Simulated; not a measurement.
Consider a 16-atom supercell of SnS in the GeS type structure (space group Pnma, No. 62; a = 11.1836 Å, b = 3.9570 Å, c = 4.4415 Å; layered, stacked along the Cartesian x axis) at its relaxed geometry.

Calculations: r2SCAN+rVV10, without spin-orbit coupling.

For the base:

| Quantity | Value |
|---|---|
| Pressure | 0.0 GPa |
| Mean distance from the defect site to its nearest host atoms | 2.64 Å |

Perturbation: one Sn atom is replaced by In, atoms relaxed at fixed cell, starting from a slightly rattled geometry.

What happens to the pressure, largest displacement of a host atom from its site in the perfect cell and mean distance from the defect site to its nearest host atoms?

The pressure goes from zero to -0.6 GPa; the largest displacement of a host atom from its site in the perfect cell amounts to 0.10 Å; the mean distance from the defect site to its nearest host atoms increases by 0.03 Å to 2.67 Å.

Other magnetic orders, which the real material may have, were not ruled out. The cell is small, so the values are those of an ordered compound at a high defect concentration; dilute-limit values will differ. A case with no gap was solved on a k-mesh chosen for an insulator, which is coarse for it. Seeded moments were not kept for In on a Sn site. The defect cell is spin-polarised and ends with 0.0 μB.
